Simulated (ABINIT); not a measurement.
A short convergence ladder for ScCuO2 (R-3m, 4 atoms in the cell)

```
CELL_PARAMETERS angstrom
      1.61966     0.93511     5.71802
     -1.61966     0.93511     5.71802
      0.00000    -1.87023     5.71802
ATOMIC_POSITIONS crystal
  Sc 0.50000 0.50000 0.50000
  Cu 0.00000 0.00000 0.00000
  O  0.89317 0.89317 0.89317
  O  0.10683 0.10683 0.10683
```

Base method: LDA (PW92), PAW (JTH v2.0 LDA PAW) (plane waves; ABINIT 10.0.3).

Base settings: pseudos = [Sc.LDA_PW-JTH.xml, Cu.LDA_PW-JTH.xml, O.LDA_PW-JTH.xml]; ecut = 30 Ha; pawecutdg = 60 Ha; pawxcdev = 0; occopt = 3; tsmear = 0.01 eV; ngkpt = 4 4 4; nshiftk = 1; shiftk = 0 0 0; potentials = JTH v2.0 LDA PAW.

**The force threshold of a relaxation**

On ScCuO₂ (R3m, 4 atoms in the cell): one atom moved by 0.15 angstrom.

In this ladder: ionmov = 2; ntime = 40.

The mesh stays at the base's, so the ladder's end is converged at best in this setting alone.

Only quantities that move along the ladder and can be compared are tabulated; the gap is left out on so coarse a mesh.

| tolmxf | free energy less the last step's (meV/atom) | largest force left (eV/Å) | relaxation steps |
|---|---|---|---|
| 0.00389 Ha/bohr | 0.18 | 0.1649 | 3 |
| 0.000972 Ha/bohr | 0.00 | 0.0106 | 5 |
| 0.000389 Ha/bohr | 0.00 | 0.0106 | 5 |
| 9.72e-05 Ha/bohr | 0.00 | 0.0046 | 7 |
| 1.94e-05 Ha/bohr | 0.00 | 0.0004 | 9 |

Coarsest tolmxf that holds the free energy within 0.05 meV/atom of the last step, with all finer ones: 0.000972 Ha/bohr; the step before is off by 0.18 meV/atom.

The largest force left falls along the ladder because the threshold caps it: it should go towards zero, and its fall is no sign of a poor last step.

On the base run: the starting cell comes from a database of computed structures (which also holds hypothetical and non-ambient phases and stackings), without a prior relaxation at this level. Its lattice was rescaled by up to half a per cent. In the base run, with a pressure of about -10 GPa the cell is away from its equilibrium volume at this level.
